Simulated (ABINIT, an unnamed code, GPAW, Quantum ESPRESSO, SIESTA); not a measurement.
**Nb (Im-3m, 1 atom in the cell) computed with different codes at matched settings**

Self-consistent single point, at a second geometry (lattice scaled by 0.98). First geometry:

```yaml
crystal:
  lattice:
    - [-1.65881, 1.65881, 1.65881]
    - [1.65881, -1.65881, 1.65881]
    - [1.65881, 1.65881, -1.65881]
  atoms:
    - { symbol: Nb, position: [0.00000, 0.00000, 0.00000] }
```

Shared settings, as the unnamed code writes them: kpoints.mp_grid.grid = 9 9 9; scf.occupations.method = gaussian; scf.occupations.width = 0.1 eV. Potentials and cutoffs stand in the table.

```json
[
 {"code": "ABINIT", "model": "PBE, PAW (JTH v2.0 PBE PAW)", "ΔF from the first geometry (meV/atom)": "25.8", "pressure (GPa)": "9.25", "cutoff": "40 Ry"},
 {"code": "SIESTA", "model": "GGA PBE, numerical atomic orbitals DZP, PseudoDojo PBE standard norm-conserving potentials (rewritten from UPF to PSML)", "ΔF from the first geometry (meV/atom)": "16.0", "pressure (GPa)": "8.70", "cutoff": "grid 400 Ry"},
 {"code": "Quantum ESPRESSO", "model": "PBE, SSSP 1.1.2 efficiency (PBE) pseudopotentials", "ΔF from the first geometry (meV/atom)": "27.6", "pressure (GPa)": "9.54", "cutoff": "50 Ry"},
 {"code": "GPAW", "model": "PBE, GPAW PAW datasets PBE (gpaw-data 1.0.1)", "ΔF from the first geometry (meV/atom)": "20.9", "pressure (GPa)": "8.80", "cutoff": "550 eV"},
 {"code": "unnamed code", "model": "PBE, PAW files", "ΔF from the first geometry (meV/atom)": "26.0", "pressure (GPa)": "9.72", "cutoff": "default"}
]
```

For ABINIT (by 0.4 GPa) and Quantum ESPRESSO (by 0.4 GPa) the energy change implies a higher mean pressure, against the two pressures, than for the other programs: a sign of finite-basis (Pulay) stress.

On the unnamed code's run: spin polarisation is off.

The spread over the programs that give each value: ΔF from the first geometry within 11.6 meV/atom; pressure within 1.02 GPa.

SIESTA uses small atom-centred bases, whose incompleteness enters pressures, forces and empty levels differently from a plane-wave cutoff. The unnamed code's pressure is given at a fixed set of plane waves, as the other plane-wave codes print theirs.

The starting cell comes from a database of computed structures (which also holds hypothetical and non-ambient phases and stackings), without a prior relaxation at this level. For this run, on top of that: lattice scaled by 0.98.

Left out of this page: Elk and FLEUR (not drawn, or without a comparable value).

Keys are those of the unnamed code.
